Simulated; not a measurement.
Take TaC in the rock salt structure (space group Fm-3m, No. 225; a = 4.462 Å) as the base. Axes: x, y, z lie along the cube axes.

Structures relaxed with the program, r2SCAN, PAW, cutoff 500 eV, spin-orbit coupling left out.

Base:

Simulated powder pattern, Cu Kα, λ = 1.54184 Å (kinematic, ideal powder, no thermal factors, no anomalous dispersion; the 8 strongest lines at most, above 2 %, up to 2θ = 90°):

```
2θ (°)  I/Imax (%)    hkl
------  ----------  -----
34.82          100  (111)
40.43           63  (200)
58.50           43  (220)
69.92           43  (311)
73.52           15  (222)
87.43          7.3  (400)
```

After one change:

Simulated powder pattern, Cu Kα, λ = 1.54184 Å (kinematic, ideal powder, no thermal factors, no anomalous dispersion; the 8 strongest lines at most, above 2 %, up to 2θ = 90°):

```csv
2θ (°),I/Imax (%)
34.31,100
34.53,98
34.74,97
34.93,96
39.84,85
40.36,82
40.39,81
57.73,29
```

Problem. Which change produced these results?
(A) uniaxial strain ε_zz = +2.41 %
(B) strain tensor (xx, yy, zz, yz, xz, xy) = (+1.42, +0.10, +0.17, +0.88, +0.44, +0.03) %
(C) isotropic strain +4.74 %
(D) biaxial strain +2.94 %, plane normal [111], relaxed out of plane

Solution. B, strain tensor (xx, yy, zz, yz, xz, xy) = (+1.42, +0.10, +0.17, +0.88, +0.44, +0.03) %. Its volume per atom is 11.29 Å³ against 11.11 Å³, and its space group is P-1 (No. 2).

No phonon test of stability was made. All final runs are without spin polarisation. An odd electron count without spin: TaC.
